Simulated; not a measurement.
Subject: the surface energy of the Ti2ZnN(0001) slab, the mean of its two faces. Reaction: 4 Ti2ZnN (P6₃/mmc) → cell A.

Cell A: a slab of Ti2ZnN (P6₃/mmc) cut along (0001), 16 atoms, hexagonal cell of 3.02 Å (7.9 Å²), symmetry P3m1 within 0.02 Å, 24.6 Å thick under 16 Å of vacuum, in-plane vectors held at the crystal's; planes from bottom to top: (Zn | Ti | N | Ti) × 4, its two faces unlike (dipole correction applied); all atoms within 0.5 Å of the crystal's sites, in a cell too small to show a reconstruction; the host is a structure built by hand that this text hasn't matched to a measured one; spin state with PBE: run without spin, k-point mesh 18×18×1.
```yaml
crystal:
  lattice:
    - [3.01763, 0.00000, 0.00000]
    - [-1.50882, 2.61335, 0.00000]
    - [0.00000, 0.00000, 40.68024]
  atoms:
    - { symbol: Ti, position: [0.33333, 0.66667, 0.30676] }
    - { symbol: Ti, position: [0.66667, 0.33333, 0.25089] }
    - { symbol: Ti, position: [0.66667, 0.33333, 0.80228] }
    - { symbol: Ti, position: [0.33333, 0.66667, 0.41664] }
    - { symbol: Zn, position: [0.33333, 0.66667, 0.19806] }
    - { symbol: Zn, position: [0.66667, 0.33333, 0.36170] }
    - { symbol: N, position: [0.00000, 0.00000, 0.77443] }
    - { symbol: N, position: [0.00000, 0.00000, 0.27898] }
    - { symbol: Ti, position: [0.33333, 0.66667, 0.63705] }
    - { symbol: Ti, position: [0.66667, 0.33333, 0.58168] }
    - { symbol: Ti, position: [0.66667, 0.33333, 0.47201] }
    - { symbol: Ti, position: [0.33333, 0.66667, 0.74689] }
    - { symbol: Zn, position: [0.33333, 0.66667, 0.52684] }
    - { symbol: Zn, position: [0.66667, 0.33333, 0.69196] }
    - { symbol: N, position: [0.00000, 0.00000, 0.44433] }
    - { symbol: N, position: [0.00000, 0.00000, 0.60936] }
```

Reference: Ti2ZnN (P6₃/mmc), 8 atoms in the cell, the relaxed perfect crystal repeated, atoms not moved again; this is a structure built by hand that this text hasn't matched to a measured one; spin state with PBE: run without spin, k-point mesh 18×18×4 on the run's own vectors.

Computed with an electronic-structure code (plane waves, PAW), the program's default PAW set, cutoff 420 eV, 500 eV for r2SCAN. The structures are at rest with PBE, within the held lattices; other levels are single points on them. Neutral cells; Fermi-Dirac smearing of at most 0.10 eV in the solids, energies taken to zero width. The lattices are those relaxed with PBE, so at other levels the solids can be strained, which adds to the spread. A dispersion term (D3(BJ), or D4 for r2SCAN) was computed beside these levels and is taken off wherever the name lacks it. Nuclei at rest; no vibrational terms. No structure search was made; lower ones may exist. Values are for these cell sizes.

### Question
What is the computed value (PBE)?

### Answer
1.74 J/m², for 4 Ti2ZnN (P6₃/mmc) → cell A.

### Question
What do the other levels give, and how wide is the spread?

### Answer
```csv
Functional,value (J/m²),less PBE
r2SCAN,1.96,0.22
```

The levels shown span 0.22 J/m², from PBE (1.74) to r2SCAN (1.96).

The program is a first-principles code.
